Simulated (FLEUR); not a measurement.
Worked example: self-consistent single point of Al (Fm-3m, 1 atom in the cell) in FLEUR.

Level of theory: PBEsol, all-electron FLAPW (FLEUR), scalar-relativistic valence.

```xyz
1
Lattice="0.0000 2.0311 2.0311 2.0311 0.0000 2.0311 2.0311 2.0311 0.0000" Properties=species:S:1:pos:R:3 pbc="T T T"
Al     0.0000     0.0000     0.0000
```

Reference input (self-consistent single point, DFT, PBEsol, all-electron FLAPW (FLEUR), scalar-relativistic valence): Kmax = 4 1/bohr; GmaxXC = 16 1/bohr; xcFunctional = PBEs; jspins = 1; l_soc = F; mode = hist; fermiSmearingEnergy = 0.00367493 Htr; mesh (inpgen div1-3) = 10 10 10; inpgen gamma flag = true; Gmax = 16 1/bohr; numbands = 0; maxIterBroyd = 15. This run's input differs from it in these lines:

```diff
@@ -14,3 +14,3 @@
 &exco xctyp='PBEs' /
-&kpt div1=10 div2=10 div3=10 gamma=t /
+&kpt div1=16 div2=16 div3=16 gamma=t /
 &end /
@@ -34,3 +34,3 @@
    <cell>
-      <bzIntegration valenceElectrons="3.0" mode="hist" fermiSmearingEnergy="0.00367493">
+      <bzIntegration valenceElectrons="3.0" mode="gauss" fermiSmearingEnergy="0.00367493">
          <kPointListSelection listName="default-1"/>
```

Output, abridged:

```
 Iteration:     1   Distance:       3.73221914 me/bohr^3
 Iteration:     2   Distance:       3.52518020 me/bohr^3
 Iteration:     3   Distance:       1.09147656 me/bohr^3
 Iteration:     4   Distance:       0.12806548 me/bohr^3
 Iteration:     5   Distance:       0.09633824 me/bohr^3
 Iteration:     6   Distance:       0.00455778 me/bohr^3
 Iteration:     7   Distance:       0.00561064 me/bohr^3
 Iteration:     8   Distance:       0.00017013 me/bohr^3
 Iteration:     9   Distance:       0.00004124 me/bohr^3
 Iteration:    10   Distance:       0.00000169 me/bohr^3
 Run finished successfully
 Stop message:
   Structural relaxation: Done

[file out, last iteration]
             iter=     11
[...]
          total density-effective poten   -3.7191326179E+02
          total charge density-energy d   -1.8139455876E+01
 Updated energy parameters for spin:           1
[...]
 fermi energy and band-weighting factors:

[...]
FERMIE:
          first approx. to ef    (T=0)  :   0.280148 htr   (energy of the highest occ. eigenvalue)
          number of occ. states  (T=0)  :        213
          first approx. to seigv (T=0)  :   0.357674 htr
          sum of weights of occ. states :   1.502197
          sum of semicore charge        :   0.000000 e
          fermi energy=   0.28130 har   work function=  -7.65467 ev
          number of valence electrons=   3.00000
     band-weighting factor for spin=    1
   [... lines left out ...]
          total moment                 =     0.00000
 Direct bandgap for spin            1 :    2.6148571553252287E-002  Htr
   [... lines left out ...]
 ---->    (input%tkb*entropy) TS=              0.0000000000 htr
 ---->    free energy=                      -242.3465771305 htr
      extrapolation for T->0
 ---->    total electron energy=            -242.3465771305 htr
 ***** TOTAL FORCES ON ATOMS *****
 TOTAL FORCE FOR ATOM TYPE=  1  X=  0.000   Y=  0.000   Z=  0.000
                       FX_TOT= 0.000000 FY_TOT= 0.000000 FZ_TOT= 0.000000
 Structural relaxation: Done
```

The run converged in 10 iterations. FLEUR gives forces in its relaxation mode, with a further iteration, so its stop message speaks of a relaxation. 

The starting cell has typed, rounded lattice constants, without a prior relaxation at this level. Its lattice was rescaled by up to half a per cent. Values depend on the basis (sphere radii, cutoffs, local orbitals), which need not be converged. The log's line on a gap gives a spacing of levels on this mesh, which the program prints for metals too. With mode = gauss it prints TS = 0 despite the smearing, so the total labelled as a free energy is the internal energy. The work function in the log is only the Fermi energy with its sign turned, since a bulk cell has no vacuum level.
